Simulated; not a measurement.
**What biaxial strain +1.47 %, plane normal [001], relaxed out of plane does to GaSe**

Consider GaSe in the beta-GaS type structure (space group P6_3/mmc, No. 194; a = 3.7530 Å, c = 16.1176 Å; layered, stacked along the Cartesian z axis). Axes: x lies along a and z along c of the hexagonal cell.

The change: tensile biaxial strain of 1.47 % in the plane normal to [001], as in epitaxy on a mismatched substrate; the out-of-plane cell vector and the atoms relax.

The values are results of r2SCAN+rVV10, without spin-orbit coupling, earlier PAW set, not measurements. Γ-centred 10×10×2 mesh, Fermi–Dirac width 0.05 eV.

```csv
quantity,base,changed,shift
space group,P6_3/mmc (No. 194),P6_3/mmc (No. 194),–
shortest interatomic distance,243.2 pm,243.4 pm,+0.2 pm
"pressure (mean of the normal stresses, compression positive)",0.00 GPa,-1.15 GPa,-1.15 GPa
band gap,1.47 eV,1.11 eV,-0.36 eV
gap character,direct at Γ,direct at Γ,–
electron mass,"0.15 mₑ along c, 0.14 mₑ across (at Γ)",0.13 mₑ (at Γ),–
hole mass,"0.12 mₑ along c, 1.8 mₑ across (at Γ)","0.11 mₑ out of plane, 1.5 mₑ in plane (at Γ)",–
"valence-band top at Γ (three highest levels, from the VBM)","0.00, -1.26, -1.26 eV","0.00, -1.47, -1.47 eV",–
"valley order (the lowest conduction-band minima on the path, energy above the VBM, named in the base's zone)","Γ 1.47 eV; M (1/2, 0, 0) 1.49 eV; K (1/3, 1/3, 0) 1.70 eV","Γ 1.11 eV; M (0, 1/2, 0) 1.35 eV; K (-1/3, -1/3, 0) 1.70 eV",–
out-of-plane strain,–,-0.81 %,–
ratio −ε⊥/ε∥,–,0.55,–
mean in-plane stress (compression positive),–,-1.7 GPa,–
```

Final structure (turned so that z lies along the plane normal):

```
CELL_PARAMETERS angstrom
      3.80814     0.00000     0.00000
      1.90407     3.29795     0.00000
      0.00000     0.00000    15.98715
ATOMIC_POSITIONS crystal
  Ga 0.33333 0.33333 0.17388
  Ga 0.66667 0.66667 0.67388
  Ga 0.66667 0.66667 0.82612
  Ga 0.33333 0.33333 0.32612
  Se 0.33333 0.33333 0.60300
  Se 0.66667 0.66667 0.10300
  Se 0.66667 0.66667 0.39700
  Se 0.33333 0.33333 0.89700
```

Cost of the whole job for the changed cell (relaxation, final SCF and bands): very roughly 5 core-minutes.

Effective masses come from finite differences of ±0.01 Å⁻¹. Stability against distortions was not tested.
